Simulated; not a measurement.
Data:

```
GaN
1.0
    3.18411     0.00000     0.00000
    0.00000     3.18411     0.00000
    1.59206    -1.59206     2.29753
Ga N
1 1
Direct
  0.00000   0.00000   0.00000
  0.75000   0.75000   0.50000
```

No spin polarisation.

Level of theory: Kohn–Sham DFT with the PBE functional, run with PAW and 420 eV plane waves, no SOC. Settings: 12×12×12 k-points, 0.05 eV Fermi–Dirac smearing.

Q: What valence-band top at Γ (three highest levels, from the VBM) does the calculation give?

A: 0.00, 0.00, -0.10 eV.

Q: Estimate the gap character.

A: Direct at Γ.

Q: Predict the mean in-plane stress (compression positive).

A: +2.6 GPa.

The cells carry an imposed strain or load. Stability against distortions was not tested. The cell was made from GaN in the zinc blende structure (space group F-43m, No. 216) by this change: biaxial strain −1.00 %, plane normal [001], relaxed out of plane. This is not the structure that GaN has at room temperature and ambient pressure.
